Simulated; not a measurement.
Band offsets of CsSnBr3 less CsPbBr3 at a (001) junction, both in the cubic perovskite type (CsPbBr3 and CsSnBr3 held in this type, which need not be the stable form; untilted and non-polar, as the cell's symmetry holds it, where a distortion can lie lower) on the lattice of CsSnBr3 strained by +2 %, plain interfaces, from a 4/4 superlattice relaxed at PBE. Every level ran on that geometry; hybrids on coarser meshes.

Methods: PBE (plane waves to 420 eV, PAW); HSE06 (plane waves to 420 eV, PAW); HSE06 with spin-orbit coupling (plane waves to 420 eV, PAW). Geometries and values that name no level are of the first. Values not marked SOC have no spin–orbit coupling. Its k-point mesh 5×5×1, Fermi–Dirac width 0.01 eV. HSE06 ran on meshes of its own (4×4×4, 3×3×1, 3×3×3); its edges and gaps are taken over the mesh and over extra points off it, mostly where PBE has its edges.

| level | valence offset (eV) | conduction offset (eV) | alignment |
|---|---|---|---|
| PBE | +0.81 | -0.23 | type I |
| HSE06 edges, PBE line-up | ? | ? | ? |
| HSE06 | ? | ? | – |
| HSE06+SOC | ? | ? | ? |

Q: Some entries are withheld; supply them.

A: 
- HSE06 edges, PBE line-up, valence offset (eV): +0.93
- HSE06 edges, PBE line-up, conduction offset (eV): -0.25
- HSE06 edges, PBE line-up, alignment: type I
- HSE06, valence offset (eV): +0.94
- HSE06, conduction offset (eV): -0.24
- HSE06+SOC, valence offset (eV): +0.88
- HSE06+SOC, conduction offset (eV): +0.63
- HSE06+SOC, alignment: type II

Against the last row, PBE's valence offset differs by -0.07 eV and its conduction offset by -0.86 eV (PBE less that row); the type changes from type I to type II.
